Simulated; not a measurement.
**Cohesive energy of WN (model structure, from the NbAs type, I4₁md, No. 109) at several levels of theory**

No measured value is used here.

```tsv
level (code)	value (eV/atom)	cell (Å³/atom)
LDA	(withheld)	9.88
PBE	6.95	10.32
PBEsol	7.63	10.04
PBE-D3(BJ)	7.42	10.12
```

Problem. Some entries are withheld; supply them.

Solution. 
- LDA, value (eV/atom): 8.54

Density-functional levels without +SOC have no spin–orbit coupling, which shifts binding energies of heavy elements. LDA, PBE, PBEsol, PBE-D3(BJ): the crystal's run has no spin polarisation, so it can have missed a magnetic state. The free atoms are spin-polarised: N has 3 μB, and W has 6 μB (the septet 5d⁵6s¹, whereas the real atom's ground state is the quintet 5d⁴6s²). Each level is taken at its own relaxed cell. The program's density-functional and Hartree–Fock values are scalar-relativistic unless marked +SOC, with PAW data made under PBE.

A model structure was made by putting elements into a prototype or built by hand; it is no filed structure, need not be a known phase, and can be a saddle point held by its symmetry.
